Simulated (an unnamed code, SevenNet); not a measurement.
Equilibrium lattice constant a of CsH (Pm-3m, No. 221, 2 atoms in the cell; start mp-632319; another space group than a measured phase of this formula) at several levels of theory

No measured value is used here.

```
level (code)         value (Å)
-------------------  ---------
SevenNet-0               3.847
LDA (unnamed code)             3.638
PBE (unnamed code)             3.854
PBEsol (unnamed code)              …
PBE-D3(BJ) (unnamed code)          …
r²SCAN-D4 (unnamed code)       3.780
HSE06 (unnamed code)           3.832
```

Q: Some entries are withheld; supply them.

A: 
- PBEsol (unnamed code), value (Å): 3.726
- PBE-D3(BJ) (unnamed code), value (Å): 3.784

SevenNet-0, LDA, PBE, PBEsol, PBE-D3(BJ), r²SCAN-D4, HSE06: the relaxation could not lower the start's symmetry, so the cell can be a saddle point above a distorted one. K meshes differ between the levels. The unnamed code's density-functional and Hartree–Fock values are scalar-relativistic unless marked +SOC, with PAW data made under PBE.

Machine-learned potentials (SevenNet-0) are trained on DFT data: a solid inside that data is no test of them.

A start named mp-… is a Materials Project structure, which need not be a measured phase.
